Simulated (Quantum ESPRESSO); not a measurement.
Checking a run of Quantum ESPRESSO on a sheet of HfS2 (3 atoms in the cell). The aim is a self-consistent single point with DFT, PBE, plane waves, PseudoDojo standard norm-conserving (PBE) pseudopotentials.

Cell that was meant: a = 3.6134 Å, b = 3.6134 Å, c = 16.9379 Å, α = 90.00°, β = 90.00°, γ = 120.00°.

Part of the input:

```fortran
    celldm(3) = 4.687491254328,
    nat = 3,
    ntyp = 2,
    ecutwfc = 30,
    occupations = 'smearing',
    smearing = 'mp',
    degauss = 0.0099958,
```

Output, abridged:

```
     G-vector sticks info
     --------------------
     sticks:   dense  smooth     PW     G-vecs:    dense   smooth      PW
   [... lines left out ...]
        k(    1) = (   0.0000000   0.0000000   0.0000000), wk =   0.0165289
        k(    2) = (   0.0000000   0.1049728   0.0000000), wk =   0.0991736
        k(    3) = (   0.0000000   0.2099456   0.0000000), wk =   0.0991736
   [... 13 lines left out ...]

     Dense  grid:    28629 G-vectors     FFT dimensions: (  24,  24, 120)

     Initial potential from superposition of free atoms

     starting charge      23.9981, renormalised to      24.0000

     negative rho (up, down):  2.616E-04 0.000E+00
     Self-consistent Calculation

     iteration #  1     ecut=    30.00 Ry     beta= 0.30

     Threshold (ethr) on eigenvalues was too large:
     Diagonalizing with lowered threshold

     negative rho (up, down):  1.657E-04 0.000E+00

     total energy              =    -157.08164838 Ry
     estimated scf accuracy    <       0.22758806 Ry

     iteration #  2     ecut=    30.00 Ry     beta= 0.30

     negative rho (up, down):  1.009E-04 0.000E+00

     total energy              =    -157.10093032 Ry
     estimated scf accuracy    <       0.04193365 Ry

     iteration #  3     ecut=    30.00 Ry     beta= 0.30

     negative rho (up, down):  3.813E-05 0.000E+00

     total energy              =    -157.10407904 Ry
     estimated scf accuracy    <       0.00875390 Ry

   [... 10 blocks of this kind left out ...]

     iteration # 14     ecut=    30.00 Ry     beta= 0.30

     total energy              =    -157.10635438 Ry
     estimated scf accuracy    <          1.5E-10 Ry

     iteration # 15     ecut=    30.00 Ry     beta= 0.30
     End of self-consistent calculation

     the Fermi energy is    -0.9965 ev

!    total energy              =    -157.10635438 Ry
     estimated scf accuracy    <          5.8E-12 Ry
     smearing contrib. (-TS)   =       0.00000000 Ry
     internal energy E=F+TS    =    -157.10635438 Ry

     convergence has been achieved in  15 iterations

     Forces acting on atoms (cartesian axes, Ry/au):

     atom    1 type  1   force =     0.00000000    0.00000000    0.00000000
     atom    2 type  2   force =     0.00000000    0.00000000   -0.00237020
     atom    3 type  2   force =     0.00000000    0.00000000    0.00237020

     Total force =     0.003352     Total SCF correction =     0.000002

          total   stress  (Ry/bohr**3)                   (kbar)     P=      -30.05
  -0.00018810   0.00000000   0.00000000          -27.67        0.00        0.00
   0.00000000  -0.00018810   0.00000000            0.00      -27.67        0.00
   0.00000000   0.00000000  -0.00023654            0.00        0.00      -34.80

   JOB DONE.
```

Can these results be used? Check the input.

The run is not sound. The fault is an energy in the wrong unit. A bare number is read in the key's own unit, and eV, Ry (13.6 eV) and Ha (27.2 eV) lie far apart, so the setting ends up far from the one that was meant. To fix it, convert the value to the unit that the key expects. The run converged in 15 iterations without an error; against the sound input the free energy rises by 373 meV/atom, the largest force goes from 0.084 to 0.061 eV/Å and the gap on the mesh goes from 1.202 to 1.192 eV.

An input that runs soundly differs in these lines (not the only fix; some lines may just follow from the change or write a value another way):
```diff
-    ecutwfc = 30,
+    ecutwfc = 60,
```

With that input, the run converged in 14 iterations: free energy E − TS -2138.6607 eV; top of the valence band (on the code's own zero) -1.60 eV; gap on the k-point mesh 1.20 eV; pressure averaged over the cell with its vacuum 0.25 GPa; largest force (vector length) 0.084 eV/Å (DFT, PBE, plane waves, PseudoDojo standard norm-conserving (PBE) pseudopotentials).

On the sound input: the starting cell was generated: these elements placed on a structure prototype, without a prior relaxation; it need not be a known phase or ordering of this composition. Spin-orbit coupling is off.
